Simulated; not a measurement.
Consider the following.

```xyz
4
Lattice="4.6745 0.0000 0.0000 -2.3372 4.0482 0.0000 0.0000 0.0000 7.6654" Properties=species:S:1:pos:R:3 pbc="T T T"
Cd     0.0000     2.6988     0.0009
Cd     2.3372     1.3494     3.8337
Te     0.0000     2.6988     2.8721
Te     2.3372     1.3494     6.7048
```

No spin polarisation.

Method: PBE, PAW, 420 eV (scalar-relativistic without spin-orbit coupling). k-mesh 8×8×5 (Γ-centred); smearing 0.05 eV (Fermi–Dirac).

Q: Predict the electron mass, width of the top valence band, band gap and gap character.

A: 
```json
{
  "electron_mass": "0.054 mₑ along c, 0.058 mₑ across (at Γ)",
  "width_of_the_top_valence_band": "1.63 eV",
  "band_gap": "0.62 eV",
  "gap_character": "direct at Γ"
}
```

With Te present, leaving out spin-orbit coupling can change the band edges. Effective masses come from finite differences of ±0.01 Å⁻¹. Stability against distortions was not tested. The cell was made from CdS by this change: S → Te; the result is a model cell, its experimental status unchecked. This is not the structure that CdTe has at room temperature and ambient pressure.
